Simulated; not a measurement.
## CsGeI3: element substitutions

Start from CsGeI3 (space group R3m, No. 160).

```xyz
5
Lattice="4.2230 2.4382 3.6157 -4.2230 2.4382 3.6157 0.0000 -4.8763 3.6157" Properties=species:S:1:pos:R:3 pbc="T T T"
Cs     0.0000     0.0000     9.8424
Ge     0.0000     0.0000     4.0446
I     -2.1507     1.2417     6.3050
I      2.1507     1.2417     6.3050
I      0.0000    -2.4834     6.3050
```

Each row replaces one element on all its sites; cell and atoms are relaxed.

Method: r2SCAN (PAW, no spin-orbit coupling), earlier PAW set.

```csv
change,band gap,c/a ratio,volume per atom
base,1.16 eV,1.284,44.67 Å³
Ge → Si,0.73 eV,1.292,43.51 Å³
Cs → La,zero,1.144,51.74 Å³
Cs → H,1.07 eV,1.579,43.56 Å³
```

Spin-orbit coupling, missing from the scalar runs, can matter with I. Stability against distortions was not tested. As relaxed here, LaGeI3 and GeHI3 are hypothetical phases, not in the database extracts checked. For CsSiI3 in this form, whether it has been made was not checked. The base started in Cm and relaxed to R3m at this level. The final runs are not spin-polarised. GeHI3 and LaGeI3 both rearranged markedly on relaxing and no longer have the parent's structure type: H sits 2.20 Å from three I, and La sits 2.92 Å from Ge and 3.07 Å from three I, where Cs in the base has twelve I neighbours. Their rows show this rearrangement as well as the change of element.
